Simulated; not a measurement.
**(GaAs)10/(InAs)6 zinc blende (110) superlattice on GaAs (the substrate's cell is 0.1 % off cubic on its mesh, so the two in-plane strains differ)**

A (110) superlattice of 10 layers of GaAs and 6 of InAs (both in the zinc blende type), in-plane lattice that of GaAs; the cell holds Ga10As16In6; the substrate's cell, relaxed on its own mesh, departs from cubic by 0.1 %.

These are PBE (plane waves to 420 eV, PAW) values and carry that method's errors. Spin–orbit coupling is left out; PBE gaps are too small against experiment. Its k-point mesh 8×6×1, Fermi–Dirac width 0.01 eV.

* **period**: 34.21 Å
* **in-plane lattice vector**: 4.064 Å
* **strain of bulk InAs held on this lattice, in plane and along the normal**: -7.10 and -7.20 %, then +6.36 %
* **PBE gap of the superlattice over the mesh and listed points off it**: under 0.05 eV, a closing that PBE's small gaps can cause
* **band offsets**: not given, since the middle of a layer isn't like its bulk (the averaged potential bends, or planes rumple or pair)

```yaml
crystal:
  lattice:
    - [4.06417, 0.00000, 0.00000]
    - [0.00000, 5.74176, 0.00000]
    - [0.00000, 0.00000, 34.21381]
  atoms:
    - { symbol: Ga, position: [0.00000, 0.99495, 0.00126] }
    - { symbol: As, position: [0.50000, 0.23884, 0.00212] }
    - { symbol: Ga, position: [0.50000, 0.49242, 0.06074] }
    - { symbol: As, position: [0.00000, 0.74046, 0.06008] }
    - { symbol: Ga, position: [0.00000, 0.99166, 0.11951] }
    - { symbol: As, position: [0.50000, 0.24123, 0.11988] }
    - { symbol: Ga, position: [0.50000, 0.49137, 0.17923] }
    - { symbol: As, position: [0.00000, 0.74130, 0.17894] }
    - { symbol: Ga, position: [0.00000, 0.99126, 0.23837] }
    - { symbol: As, position: [0.50000, 0.24119, 0.23857] }
    - { symbol: Ga, position: [0.50000, 0.49126, 0.29797] }
    - { symbol: As, position: [0.00000, 0.74119, 0.29776] }
    - { symbol: Ga, position: [0.00000, 0.99137, 0.35711] }
    - { symbol: As, position: [0.50000, 0.24130, 0.35740] }
    - { symbol: Ga, position: [0.50000, 0.49166, 0.41683] }
    - { symbol: As, position: [0.00000, 0.74123, 0.41646] }
    - { symbol: Ga, position: [0.00000, 0.99242, 0.47559] }
    - { symbol: As, position: [0.50000, 0.24046, 0.47626] }
    - { symbol: Ga, position: [0.50000, 0.49495, 0.53507] }
    - { symbol: As, position: [0.00000, 0.73884, 0.53422] }
    - { symbol: In, position: [0.00000, 0.99640, 0.59848] }
    - { symbol: As, position: [0.50000, 0.27783, 0.59756] }
    - { symbol: In, position: [0.50000, 0.50054, 0.66556] }
    - { symbol: As, position: [0.00000, 0.77976, 0.66681] }
    - { symbol: In, position: [0.00000, 0.00108, 0.73474] }
    - { symbol: As, position: [0.50000, 0.27969, 0.73373] }
    - { symbol: In, position: [0.50000, 0.50108, 0.80159] }
    - { symbol: As, position: [0.00000, 0.77969, 0.80261] }
    - { symbol: In, position: [0.00000, 0.00054, 0.87078] }
    - { symbol: As, position: [0.50000, 0.27976, 0.86953] }
    - { symbol: In, position: [0.50000, 0.49640, 0.93786] }
    - { symbol: As, position: [0.00000, 0.77783, 0.93877] }
```
